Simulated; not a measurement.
Partial pair distribution functions of a relaxed model of amorphous B12Te40, broadened by 0.06 Å; density 5.86 g/cm³. These are PBE, scalar-relativistic without spin-orbit coupling, PAW (unnamed code default set, large-core Te) (plane waves to 420 eV) values and carry that method's errors.

Preparation: random packing, a CHGNet melt and quench, and a DFT relaxation. The hot cell started wider than the set density and was brought back towards it in steps. It is the lowest in DFT energy of 2 quenches. It is a model cell: composition and starting density were chosen by hand, and all elements were melted together. No dispersion term was used. A short ab initio anneal came between quench and relaxation. Its density started from a set value of 5.86 and ended at 5.86 g/cm³. The quench (nominally 120 K/ps over its main leg) was far faster than any real one, so the model tends to hold more defects than a real film. Values belong to this one cell and scatter from quench to quench. The volume was held where the preparation left it, at a PBE pressure of 1.4 GPa. Stress components on the final sampling reach 1.7 GPa. On a 2×2×2 Γ-centred mesh force components of up to 0.21 eV/Å stay, since the relaxation ran on one k-point at (1/4, 1/4, 1/4).

```tsv
r (Å)	g Te-Te	g B-Te	g B-B
1.45	0.00	0.00	0.00
1.55	0.00	0.00	0.68
1.65	0.00	0.00	9.46
1.75	0.00	0.00	16.26
1.85	0.00	0.00	8.48
1.95	0.00	0.00	2.22
2.05	0.00	0.05	0.05
2.15	0.00	2.20	0.00
2.25	0.00	9.39	0.00
2.35	0.00	5.43	0.00
2.45	0.00	0.89	0.00
2.55	0.00	0.03	0.00
2.65	0.00	0.00	0.00
2.75	0.16	0.00	0.00
2.85	1.18	0.00	0.23
2.95	1.85	0.01	1.23
3.05	1.25	0.16	0.40
3.15	1.46	0.49	0.01
3.25	1.28	0.86	0.00
3.35	1.11	0.93	0.02
3.45	1.10	1.34	0.74
3.55	1.55	1.90	2.91
3.65	2.19	1.37	1.43
3.75	1.85	0.93	0.07
3.85	1.60	0.98	0.00
3.95	1.67	1.09	0.00
4.05	1.22	1.29	0.00
4.15	0.91	0.93	0.06
4.25	0.83	1.16	0.87
4.35	0.88	0.95	0.80
4.45	0.87	0.39	0.05
4.55	0.90	0.46	0.03
4.65	1.01	0.59	0.56
4.75	0.98	0.80	0.82
4.85	0.89	1.00	0.50
4.95	0.89	0.75	0.44
5.05	0.85	0.74	0.49
5.15	0.94	0.99	0.88
5.25	0.89	1.33	1.26
5.35	0.82	1.34	1.53
5.45	0.68	1.10	1.35
5.55	0.57	1.28	0.16
5.65	0.74	1.06	0.49
```

Within 3.31 Å each Te has 2.25 Te neighbours on average.
